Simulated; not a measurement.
System: interstitial C in bcc Nb (neutral cell). The step: several atoms move together, C the farthest; the atom moves 1.65 Å along (0.00, 0.50, 0.00) of the unit cell; the moving atom starts with neighbours 2 Nb at 2.04, 4 Nb at 2.24 Å and ends with 2 Nb at 2.00, 4 Nb at 2.24 Å. DFT values are from the program (plane-wave PAW, 420 eV unless said) in a cell of 36 host sites, spin-restricted, static, with no finite-size correction. Both ends are octahedral sites, equivalent in bcc Nb, but the cell (3×3×2 conventional cells, held fixed) makes the end 0.27 eV higher than the start in PBE. This is an artefact of the cell's size and shape: the same band gives 1.36 eV forward and 1.09 eV backward, where a large crystal would have one barrier. Sites that were not tried may lie lower. For the PBE band: the saddle point's order was not checked, and it lies on a symmetry element of the cell, where a band can be held.

| Level | Forward barrier (eV) | Cost of the band or of the saddle's single point |
|---|---|---|
| CHGNet universal potential (has no charge state), its own band | 0.70 | - |
| PBE, a 2×2×3 k-point mesh shifted by half a step, band relaxed | 1.36 | roughly 90 core-minutes |
| PBE, a 3×3×4 k-point mesh shifted by half a step, same geometries | 1.30 | about 8 core-minutes (a rough figure) |
| r2SCAN at 500 eV, a 2×2×3 k-point mesh shifted by half a step, same geometries | 1.37 | about 7 core-minutes (a rough figure) |

The program is a first-principles code.
